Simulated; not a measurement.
Worked sum: energy of configuration A over configuration B

We look at the energy of configuration A over configuration B. The value is E(A) − E(B).

A: a supercell of 64 sites of Al (fcc, Fm-3m) with O off the lattice sites (4 Al at 1.90 Å); spin state with PBE: run without spin.

B: a supercell of 64 sites of Al (fcc, Fm-3m) with O off the lattice sites (6 Al at 2.11 Å); spin state with PBE: run without spin.

The program with PAW potentials; structures come from PBE relaxations, nuclei static, no net charge. The program runs with its PAW set soft_1. Other levels take these structures. The lattices are those relaxed with PBE, so at other levels the solids can be strained, which adds to the spread. Larger cells are relaxed from a start prepared with the learned potential CHGNet, on a coarser mesh till forces fall under 0.03 eV/Å, which some starts already meet. A dispersion term (D3(BJ), or D4 for r2SCAN) was computed beside these levels and is taken off wherever the name lacks it. Space groups of crystals are read within 0.01 Å. Cell A has symmetry F-43m within 0.02 Å and got no random move, so less symmetric positions, which may lie lower, weren't tried. Cell B has symmetry Fm-3m within 0.02 Å and got no random move, so less symmetric positions, which may lie lower, weren't tried.

Total energies of the cells in eV, at zero smearing width. They compare only within one column; the weights balance every element.

```csv
cell,atoms,weight,r2SCAN,LDA
A: Al:O_i,65,+1,-35155.99904,-33380.48058
B: Al:O_i,65,−1,-35154.26374,-33378.96955
```

r2SCAN: (-35155.99904) − (-35154.26374) = -1.735 eV.

LDA: (-33380.48058) − (-33378.96955) = -1.511 eV.

What follows from the r2SCAN value: A is the tetrahedral and B the octahedral site, and fcc has two tetrahedral sites for each octahedral one, which doubles the ratio of total populations. Per single site and without entropy terms, the ratio of A to B in equilibrium is exp(−ΔE/k_BT) with ΔE = -1.735 eV: 1.4×10^29 at 300 K and 5.5×10^8 at 1000 K.
